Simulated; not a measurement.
Consider a (001) superlattice of 6 double layers of GaN and 6 of InN (both in the zinc blende type), in-plane lattice that of InN strained by +1 %; the cell holds Ga6N12In6 (GaN and InN held in this type, which need not be the stable form, and matched in plane without dislocations, which real GaN layers this thick and this stretched would not keep to).

Method: PBE (plane waves to 420 eV, PAW). Scalar-relativistic, without spin–orbit coupling; PBE gaps are too small against experiment, and for unstrained zinc blende InN PBE gives no gap at all, with the In s-like level wrongly below the N p-like valence top, so a small gap here need not be an ordinary one between p-like valence and s-like conduction states. Its k-point mesh 9×9×1, Fermi–Dirac width 0.01 eV.

Question: Predict its period and gap.

Answer: 
| Property | Value |
|---|---|
| period | 26.66 Å |
| in-plane lattice vector | 3.606 Å |
| strain of bulk GaN held on this lattice, in plane and along the normal | +12.11 %, then -14.03 % |
| strain of bulk InN held on this lattice, in plane and along the normal | +1.00 %, then -1.31 % |
| PBE gap of the superlattice over the mesh and listed points off it | 0.11 eV |
